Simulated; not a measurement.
Base system: AlNi$_{3}$ (space group P6_3/mmc, No. 194; a hypothetical hexagonal form, as the known compound is cubic, of the Cu$_{3}$Au type; weakly magnetic (sensitive to the mesh)).

Space group P6₃/mmc (No. 194); a = b = 5.004 Å, c = 4.027 Å, α = β = 90.00°, γ = 120.00°

```tsv
atom	site	symmetry	x	y	z
Al	2d	-6m2	0.6667	0.3333	0.2500
Ni	6h	mm2	0.1643	0.3287	0.2500
```

Calculations: PBEsol (plane waves to 420 eV, PAW, without spin-orbit coupling).

For the base:

| Item | Value |
|---|---|
| Lattice parameter a | 5.004 Å |
| Band gap | zero |

One thing is altered: a hydrostatic pressure of 0.3 GPa.

Q: What does the calculation give for the lattice parameter a and band gap after the change?

A: The lattice parameter a drops by 0.0025 Å (5.004 Å → 5.002 Å); the band gap remains zero.

The magnetic state is the one reached from the starting moments; the real material's order can differ, and small cells can't hold many antiferromagnetic ones. Load acts through the strain it causes; cell and atoms are relaxed under it. No phonon test of stability was made. In the base, the Ni moments fell from a starting 2 μB to 0.17 μB, so it stays weakly magnetic.

The program is an electronic-structure code.
